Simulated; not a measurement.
What tensor shear ε_xy = +1.71 % does to YN

Base system: YN in the rock salt structure (space group Fm-3m, No. 225; a = 4.820 Å). Axes: x, y, z lie along the cube axes.

It is then changed as follows: a pure shear with ε_xy = ε_yx = 0.0171; the atoms relax in the strained cell.

Level of theory: LDA, no spin-orbit coupling. Γ-centred 12×12×12 mesh, Fermi–Dirac width 0.05 eV.

```json
[
 {"quantity": "volume per atom", "base": "14.00 Å³", "changed": "13.99 Å³", "shift": "-0.004 Å³"},
 {"quantity": "space group", "base": "Fm-3m (No. 225)", "changed": "Immm (No. 71)", "shift": "–"},
 {"quantity": "shortest interatomic distance", "base": "4.554 bohr", "changed": "4.554 bohr", "shift": "0.000 bohr"},
 {"quantity": "energy relative to the base (free energy F)", "base": "0 meV/atom", "changed": "+6.6 meV/atom", "shift": "+6.6 meV/atom"},
 {"quantity": "band gap", "base": "zero", "changed": "zero", "shift": "–"},
 {"quantity": "stress (xx, yy, zz, yz, xz, xy; compression positive) (rough)", "base": "–", "changed": "(0.1, 0.1, -0.1, 0.0, 0.0, -4.4) GPa", "shift": "–"}
]
```

The mesh was chosen for an insulator and is coarse for the gapless case. Without a gap, meshes like the base's 12×12×12 leave anisotropic stresses uncertain by several tenths of a GPa, and small strain energies with them. No phonon test of stability was made. The final runs are not spin-polarised. Gaps under 0.05 eV, about the width of the smearing, are given as zero. A zero or small gap of YN can be the functional's error rather than a property of the material.
